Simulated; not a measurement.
Starting structure for the (22-41) surface of WC-type WN in its 1x1 cell (cut with top plane N, bottom plane W), outermost plane spacing 0.35 Å in the ideal cut.

```
CELL_PARAMETERS angstrom
      4.96759     0.00000     0.00000
      2.48380     5.97981     0.00000
      0.00000     0.00000    27.00000
ATOMIC_POSITIONS crystal
  W  0.11781 0.76438 0.30020
  N  0.90229 0.52875 0.31309
  W  0.35343 0.29313 0.32598
  N  0.13791 0.05751 0.33887
  W  0.58906 0.82189 0.35176
  N  0.37353 0.58626 0.36465
  W  0.82468 0.35064 0.37754
  N  0.60916 0.11502 0.39043
  W  0.06030 0.87940 0.40332
  N  0.84478 0.64377 0.41621
  W  0.29593 0.40815 0.42910
  N  0.08040 0.17253 0.44199
  W  0.53155 0.93690 0.45488
  N  0.31603 0.70128 0.46777
  W  0.76717 0.46566 0.48066
  N  0.55165 0.23004 0.49355
  W  0.00279 0.99441 0.50645
  N  0.78727 0.75879 0.51934
  W  0.23842 0.52317 0.53223
  N  0.02289 0.28754 0.54512
  W  0.47404 0.05192 0.55801
  N  0.25852 0.81630 0.57090
  W  0.70966 0.58068 0.58379
  N  0.49414 0.34505 0.59668
  W  0.94528 0.10943 0.60957
  N  0.72976 0.87381 0.62246
  W  0.18091 0.63819 0.63535
  N  0.96539 0.40256 0.64824
  W  0.41653 0.16694 0.66113
  N  0.20101 0.93132 0.67402
  W  0.65215 0.69569 0.68691
  N  0.43663 0.46007 0.69980
```

Method: PBE (plane waves to 420 eV, PAW).

Set-up: 32 atoms, N16W16, 10.8 Å thick at the start; mesh 8x7x1; 0.1 eV smearing; dipole correction on; all atoms relaxed; no symmetry held; no spin, no spin-orbit, no U.

**Question.** Which atoms move most when this structure relaxes, how far, and what energy is gained?

**Answer.** the energy falls by 2.49 eV. Moves over a fifth of the largest (Å, atoms counted from 1):

| atom | Δx | Δy | Δz |
|---|---|---|---|
| W31 | -0.23 | -0.06 | -0.19 |
| W1 | -0.10 | -0.07 | 0.22 |
| W3 | -0.12 | 0.00 | 0.17 |
| N32 | -0.04 | -0.04 | -0.17 |
| N28 | -0.04 | 0.12 | -0.07 |
| N30 | 0.09 | 0.04 | -0.10 |
| N4 | -0.01 | -0.13 | -0.01 |
| N2 | 0.06 | 0.04 | 0.10 |
| W27 | -0.07 | 0.05 | 0.07 |
| N26 | 0.03 | 0.11 | 0.02 |
| N6 | 0.06 | -0.07 | 0.00 |
| W7 | 0.02 | -0.05 | -0.08 |
| W25 | 0.05 | 0.04 | 0.06 |
| W29 | 0.02 | 0.06 | -0.04 |
| W15 | 0.01 | -0.02 | -0.06 |
| W17 | 0.02 | 0.02 | 0.06 |

Path of the relaxation:

| step | E − E_final (eV) | largest force component (eV/Å) |
|---|---|---|
| 1 | 2.488 | 3.324 |
| 2 | 0.507 | 1.124 |
| 3 | 0.086 | 0.480 |
| 5 | 0.003 | 0.081 |
| 6 | 0.001 | 0.049 |
| 7 | 0.000 | 0.030 |
| 8 | 0.000 | 0.012 |
